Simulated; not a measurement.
Given:

End structure of H on the 1x1 (10-10) surface of wurtzite AlN (cut with top plane Al + N), one in a 2x1 cell, started at the site 'hollow Al':

```yaml
crystal:
  lattice:
    - [6.26051, 0.00000, 0.00000]
    - [0.00000, 5.01816, 0.00000]
    - [0.00000, 0.00000, 28.50000]
  atoms:
    - { symbol: Al, position: [0.25000, 0.02241, 0.35083] }
    - { symbol: Al, position: [0.75000, 0.02241, 0.35083] }
    - { symbol: N, position: [0.25000, 0.37314, 0.34316] }
    - { symbol: N, position: [0.75000, 0.37314, 0.34316] }
    - { symbol: Al, position: [0.00000, 0.48987, 0.37024] }
    - { symbol: Al, position: [0.50000, 0.48987, 0.37024] }
    - { symbol: N, position: [0.00000, 0.87145, 0.37292] }
    - { symbol: N, position: [0.50000, 0.87145, 0.37292] }
    - { symbol: Al, position: [0.00000, 0.99850, 0.43815] }
    - { symbol: Al, position: [0.50000, 0.99850, 0.43815] }
    - { symbol: N, position: [0.00000, 0.37756, 0.43675] }
    - { symbol: N, position: [0.50000, 0.37756, 0.43675] }
    - { symbol: Al, position: [0.25000, 0.49439, 0.46754] }
    - { symbol: Al, position: [0.75000, 0.49439, 0.46754] }
    - { symbol: N, position: [0.25000, 0.87668, 0.46832] }
    - { symbol: N, position: [0.75000, 0.87668, 0.46832] }
    - { symbol: Al, position: [0.24999, 0.99669, 0.53200] }
    - { symbol: Al, position: [0.75000, 0.99561, 0.53229] }
    - { symbol: N, position: [0.24999, 0.37740, 0.53141] }
    - { symbol: N, position: [0.74999, 0.37794, 0.53180] }
    - { symbol: Al, position: [0.00188, 0.49732, 0.56263] }
    - { symbol: Al, position: [0.49810, 0.49732, 0.56263] }
    - { symbol: N, position: [0.00174, 0.87797, 0.56336] }
    - { symbol: N, position: [0.49825, 0.87796, 0.56336] }
    - { symbol: Al, position: [0.99312, 0.99488, 0.62788] }
    - { symbol: Al, position: [0.50683, 0.99489, 0.62786] }
    - { symbol: N, position: [0.00180, 0.37450, 0.62687] }
    - { symbol: N, position: [0.49813, 0.37450, 0.62687] }
    - { symbol: Al, position: [0.24997, 0.49116, 0.66074] }
    - { symbol: Al, position: [0.74996, 0.51895, 0.64990] }
    - { symbol: N, position: [0.24999, 0.87285, 0.65678] }
    - { symbol: N, position: [0.74995, 0.87267, 0.65657] }
    - { symbol: H, position: [0.25011, 0.94347, 0.69075] }
```

Slab: 33 atoms, 8.9 Å thick at the start under the adsorbate (thin: gaps and levels are the slab's own); k 3x4x1, smearing 0.01 eV, dipole-corrected; 16 atoms held, the rest relaxed; no symmetry held; spin-polarised, ending with about 1.0 μB a cell; orders that need a larger cell were not tried, no spin-orbit, no U, no dispersion correction. At the end it is bonded to N. In PBE it is, or lies within 0.03 eV of, the lowest of the starts that converged.

A negative adsorption energy means that the adsorbate is more stable on the surface than in its reference.

Q: Estimate the adsorption energy against ½ H2(g) that PBE returns for this input.

A: -232 meV

Q: Estimate the change of the step from the bottom to the top vacuum level, against the clean slab that PBE returns for this input.

A: 0.42 eV
